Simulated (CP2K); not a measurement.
CP2K run on Hf3Pt (P6_3/mmc, 8 atoms in the cell): self-consistent single point.

Method of the run: PBEsol, GPW, DZVP-MOLOPT-SR-GTH basis, GTH-PBE potentials (GTH_POTENTIALS) (CP2K).

The change in words: lattice scaled by 0.98. Reference geometry:
```
Hf3Pt
1.0
    5.98855     0.00000     0.00000
   -2.99428     5.18624     0.00000
    0.00000     0.00000     5.13953
Hf Pt
6 2
Direct
  0.34345   0.17172   0.75000
  0.65655   0.82827   0.25000
  0.17172   0.34345   0.25000
  0.82827   0.65655   0.75000
  0.82827   0.17172   0.75000
  0.17172   0.82827   0.25000
  0.66667   0.33333   0.25000
  0.33333   0.66667   0.75000
```

Reference input (self-consistent single point, DFT PBEsol, GPW, DZVP-MOLOPT-SR-GTH basis, GTH-PBE potentials (GTH_POTENTIALS)): CUTOFF = 500 Ry; REL_CUTOFF = 50 Ry; SMEAR/METHOD = GAUSSIAN; SIGMA = 0.1 eV; KPOINTS/SCHEME = MONKHORST-PACK 4 4 4; GAMMA_CENTERED = T; XC_FUNCTIONAL = PBE:PBESOL; Hf/BASIS_SET = DZVP-MOLOPT-SR-GTH-q12; Hf/POTENTIAL = GTH-PBE-q12; Pt/BASIS_SET = DZVP-MOLOPT-SR-GTH-q18; Pt/POTENTIAL = GTH-PBE-q18; METHOD = GPW. This run's input differs from it in these lines:

```diff
@@ -66,5 +66,5 @@
     &CELL
-      A 5.98855000 0.00000000 0.00000000
-      B -2.99427500 5.18623600 0.00000000
-      C 0.00000000 0.00000000 5.13953000
+      A 5.86877900 0.00000000 0.00000000
+      B -2.93439000 5.08251100 0.00000000
+      C 0.00000000 0.00000000 5.03673900
       PERIODIC XYZ
```

Output (repeated stretches shortened):

```
 SCF WAVEFUNCTION OPTIMIZATION

  Step     Update method      Time    Convergence         Total energy    Change
     1 NoMix/Diag. 0.30E+00      -     1.46587469      -537.9039596259 -5.38E+02
     2 Broy./Diag. 0.30E+00      -     0.10757832      -541.2681628326 -3.36E+00
     3 Broy./Diag. 0.30E+00      -     0.07157853      -537.0920422045  4.18E+00
     4 Broy./Diag. 0.30E+00      -     0.06540903      -536.1319325062  9.60E-01
     5 Broy./Diag. 0.30E+00      -     0.00602093      -535.2103022226  9.22E-01
     6 Broy./Diag. 0.30E+00      -     0.00231857      -535.2075016895  2.80E-03
   [... 5 lines left out ...]
    12 Broy./Diag. 0.30E+00      -     0.00000054      -535.2911252852  5.08E-05
    13 Broy./Diag. 0.30E+00      -     0.00000038      -535.2911222499  3.04E-06
    14 Broy./Diag. 0.30E+00      -     0.00000013      -535.2911210729  1.18E-06
    15 Broy./Diag. 0.30E+00      -     0.00000003      -535.2911212421 -1.69E-07
  *** SCF run converged in    15 steps ***

  Overlap energy of the core charge distribution:               0.00000000205776
  Self energy of the core charge distribution:               -800.82681459007244
  Core Hamiltonian energy:                                    174.13438494918881
  Hartree energy:                                             150.87890175584300
  Exchange-correlation energy:                                -59.47649634268970
  Smearing free energy correction:                             -0.00109701658173
  Fermi energy:                                                 0.46224180917242

  Total energy:                                              -535.29112124210656
  Total energy (extrapolated to sigma->0):                   -535.29057273381568

                     Mulliken Population Analysis

   [... lines left out ...]

 STRESS| Analytical stress tensor [bar]
 STRESS|                        x                   y                   z
 STRESS|      x        3.82604392749E+04   4.03421944769E+00   1.15880892865E-07
 STRESS|      y        4.03421944769E+00   3.82650946251E+04  -7.57762344169E-08
 STRESS|      z        1.15880892865E-07  -7.57762344169E-08   4.01266332923E+04
 STRESS| 1/3 Trace                                             3.88840557308E+04
```

The run converged in 15 iterations. Against the reference run the free energy drops by 5.9 meV/atom, the pressure goes from -5.01 to 3.89 GPa and the largest force goes from 0.154 to 0.141 eV/Å.

The starting cell comes from a database of computed structures (which also holds hypothetical and non-ambient phases and stackings), without a prior relaxation at this level. For this run, on top of that: lattice scaled by 0.98. Spin polarisation is off. Values carry the incompleteness of an atom-centred basis. The potentials were made for another functional than the one used. With a pressure of about 4 GPa the cell is away from its equilibrium volume at this level.

Cost on one core of a shared machine: roughly 4 min.
